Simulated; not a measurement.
Take HfC in the rock salt structure (space group Fm-3m, No. 225; relaxed with 0.1 eV smearing) as the base.

```xyz
2
Lattice="0.0000 2.3257 2.3257 2.3257 0.0000 2.3257 2.3257 2.3257 0.0000" Properties=species:S:1:pos:R:3 pbc="T T T"
Hf     0.0000     0.0000     0.0000
C      2.3257     2.3257     2.3257
```

Cartesian axes are those of the cell as printed.

Level of theory: PBE, PAW, 420 eV (scalar-relativistic without spin-orbit coupling).

Strains are applied to the cell and any free atomic positions relax; under biaxial strain the out-of-plane vector relaxes too.

One change was made to it. Results:

| quantity | base | after |
|---|---|---|
| pressure (mean of the normal stresses, compression positive) | 0.0 GPa | 8.4 GPa |
| energy relative to the base (free energy F) | 0 meV/atom | +19 meV/atom |

What was done to the base?
A) biaxial strain −1.00 %, plane normal [001], relaxed out of plane
B) biaxial strain +0.50 %, plane normal [001], relaxed out of plane
C) biaxial strain −2.00 %, plane normal [001], relaxed out of plane
D) biaxial strain +3.00 %, plane normal [001], relaxed out of plane

C, biaxial strain −2.00 %, plane normal [001], relaxed out of plane. For comparison, the energy relative to the base in the other runs: biaxial strain −1.00 %, plane normal [001], relaxed out of plane gives +4.6 meV/atom; biaxial strain +3.00 %, plane normal [001], relaxed out of plane gives +36 meV/atom; biaxial strain +0.50 %, plane normal [001], relaxed out of plane gives +1.1 meV/atom.

No phonon test of stability was made. All final runs are without spin polarisation.
